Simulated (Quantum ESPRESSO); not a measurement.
## Predicting one run from its neighbours: the energy against the vacuum, a (111) slab of Ir (cut from a parent of space group no. 225; 3 atoms in the cell)

```yaml
crystal:
  lattice:
    - [2.70171, 0.00000, 0.00000]
    - [1.35086, 2.33975, 0.00000]
    - [0.00000, 0.00000, 34.41180]
  atoms:
    - { symbol: Ir, position: [0.33333, 0.33333, 0.43590] }
    - { symbol: Ir, position: [0.66667, 0.66667, 0.50000] }
    - { symbol: Ir, position: [0.00000, 0.00000, 0.56410] }
```

Computed with PBE, PseudoDojo standard norm-conserving (PBE) pseudopotentials (plane waves; Quantum ESPRESSO).

Base settings: ecutwfc = 70 Ry; occupations = smearing; smearing = gaussian; degauss = 0.0073499 Ry; potentials = {Ir: Ir.upf}; K_POINTS = automatic 6 6 1 0 0 0; conv_thr = 1e-10 Ry; mixing_beta = 0.3.

The last step of the ladder, which sets the zero, is vacuum between outermost atoms (Å) = 30.0.

The starting cell has typed, rounded lattice constants, without a prior relaxation at this level. The slab is cut from that crystal, and its faces are unrelaxed. Its lattice was rescaled by up to half a per cent. Spin polarisation is off. Without a gap this mesh is coarse (it stands for a supercell whose shortest in-plane vector is 16 Å).

The differences are negative here: closer images bind.

An empirical form: the interaction of two facing surfaces decays exponentially with the gap, by the tails of the wave functions or, on ionic faces, by the in-plane pattern of charges: ln|ΔF| = a + b·d. One k-point is taken across the vacuum.

| vacuum (Å) | size of F less the last step's (meV/atom) | ln of it |
|---|---|---|
| 3.0 | 353.64 | 5.868 |
| 4.0 | 71.67 | 4.272 |
| 5.0 | ? | ? |
| 6.0 | 2.47 | 0.904 |
| 7.0 | 0.56 | -0.580 |

Question: Fit the line to the 4 rows given and predict the withheld one.

Answer: Means: x̄ = 5.0000, ȳ = 2.6160. Σ(x − x̄)(y − ȳ) = -16.26 and Σ(x − x̄)² = 10.00, so b = -1.626 and a = ȳ − b·x̄ = 10.746; the decay length is 0.62 Å. The largest residual of the fitted rows is 0.086. At x = 5.0 the line gives 2.616, that is 13.7 meV/atom. The run gave 12.34 meV/atom, a miss of 1.36 meV/atom (11 %). The table is a window of a longer ladder. The rows were chosen because the form fits them, the withheld one included, so this shows the method and is no test of the form.

Left out of this page: 4 runs of the series outside the window shown, repeating another row's setting, or not comparable.
